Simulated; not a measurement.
A working input for Tc in a hypothetical double-hcp stacking (P6_3/mmc, 4 atoms in the cell; the real metal is hcp with 2) (DFT, PBE, plane waves, PAW files):

Input:
```yaml
# Tc
crystal:
  lattice:
    - [2.70046100, 0.00000000, 0.00000000]
    - [-1.35023100, 2.33866800, 0.00000000]
    - [0.00000000, 0.00000000, 8.64515100]
  atoms:
    - { symbol: Tc, position_ang: [0.00000000, 0.00000000, 0.00000000] }
    - { symbol: Tc, position_ang: [0.00000000, 0.00000000, 4.32257550] }
    - { symbol: Tc, position_ang: [-0.00000168, 1.55911278, 2.16128775] }
    - { symbol: Tc, position_ang: [1.35023168, 0.77955522, 6.48386325] }
kpoints:
  mp_grid: { grid: [9, 9, 3] }
hamiltonian:
  xc: pbe
  pseudopotentials: { paw: { folder: ./paw }, kind: paw }
scf:
  occupations: { method: methfessel_paxton, width: 0.1 }
output:
  forces: true
  eigenvalues: true
  stress: true
```

The run converged in 7 iterations: free energy E − TS (on the zero of these files) -21591.9472 eV; Fermi level (on the code's own zero) 23.81 eV; pressure 19.04 GPa. Each of these slips is then made, one at a time:

(1)
```diff
-  occupations: { method: methfessel_paxton, width: 0.1 }
+  occupations: { method: methfessel_paxton, width: 2.0 }
```

(2)
```diff
-scf:
+SCF:
```

Question: What happens in each case?

Answer: 
(1) A smearing width that is far too large. The run converged in 6 iterations without an error; against the sound input the free energy goes up by 38.1 meV/atom and the pressure stays near 18.97 GPa.

(2) A keyword that the program does not know. The program stopped before any SCF iteration.
```
Error: YAML parse error: error: line 17 column 1: unknown field `SCF`, expected one of crystal, accuracy, basis, kpoints, hamiltonian, magnetization, projection, total_charge, correlation, batch, efield, external_charges, scf, relax, neb, saddle, md, ramp, phonons, dielectric, real_time, elastic, magnetic_configurations, gw, evaluate, workflow, out [...]
```

The starting cell comes from a database of computed structures (which also holds hypothetical and non-ambient phases and stackings), without a prior relaxation at this level. Its lattice was rescaled by a random factor within 2.5 % of one. Spin polarisation is off. In the base run, with a pressure of about 19 GPa the cell is away from its equilibrium volume at this level. The program's pressure includes its estimate of the finite-basis (Pulay) stress.

Left out of this page: 1 run of the series held back from this collection; 3 runs of the series outside the window shown, repeating another row's setting, or not comparable.
